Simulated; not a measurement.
Terminations of the (0001) surface of hcp Hf, measured from the surface 'clean 1x1'. Atoms come from or go to: Al: fcc Al, Au: fcc Au, Co: hcp Co, ferromagnetic, Ga: alpha gallium, Ge: germanium, Hf: hcp Hf, Mg: hcp Mg, Mn: fcc-type Mn, layered antiferromagnet, Pt: fcc Pt, Rh: fcc Rh, Ru: hcp Ru, Sc: hcp Sc. ΔE is the energy of forming the row's surface from that one (negative: more stable at these reservoirs); the vacuum level's shift is aligned on the shared bottom. No zero-point or thermal terms. These are constructed structures in small cells; real faces may alloy, dewet or reconstruct in larger ones, and not all known structures of the face are among them. Slabs of about 12 Å with all that they carry, Fermi-Dirac smearing of 0.1 eV. Bottom of the slabs: a bare face, its two planes held. Relaxed from the named starts with such symmetry as they have, on meshes of like density; energies extrapolated to zero smearing; no spin-orbit coupling, no U. Spin-polarised runs, if any, are marked in brackets, and their order is one that fits the cell; the others ran without spin. A dash marks a value that is undefined for that row (no clear gap, or no work function of a gapped slab) or was not read reliably on its mesh.

Method: PBE (plane waves to 420 eV, PAW).

```csv
surface,atoms added per 1x1,ΔE per 1x1 (eV),shift of the vacuum level (eV),work function (eV)
a layer of Au in place of the second plane,"+1 Au, -1 Hf",-0.24,-0.18,4.16
a pseudomorphic layer of Ru in the host's stacking,+1 Ru,0.04,-0.15,4.18
one row in 2 of the top plane missing,-0.5 Hf,0.42,-1.00,3.33
a pseudomorphic layer of Mg in the host's stacking,+1 Mg,…,-0.24,4.09
"a pseudomorphic layer of Mn in the host's stacking [spin, 3.7 μB a cell]",+1 Mn,0.45,-0.86,3.47
"a pseudomorphic layer of Co in the host's stacking [spin, 1.1 μB a cell]",+1 Co,…,-0.25,4.08
a layer of Pt in place of the second plane,"-1 Hf, +1 Pt",…,-0.25,4.09
a pseudomorphic layer of Sc in the host's stacking,+1 Sc,-0.29,-0.45,3.87
a pseudomorphic layer of Ga in the host's stacking,+1 Ga,-0.67,0.27,4.60
a layer of Rh in place of the second plane (1 Hf–Hf bonds formed),"-1 Hf, +1 Rh",-0.95,-0.42,3.92
a layer of Al in place of the second plane,"+1 Al, -1 Hf",-0.22,-0.16,4.18
a pseudomorphic layer of Ge in the host's stacking,+1 Ge,-0.54,0.72,5.05
```

Fill in the missing entries.


- a pseudomorphic layer of Mg in the host's stacking, ΔE per 1x1 (eV): -0.39
- a pseudomorphic layer of Co in the host's stacking [spin, 1.1 μB a cell], ΔE per 1x1 (eV): 0.36
- a layer of Pt in place of the second plane, ΔE per 1x1 (eV): -1.08
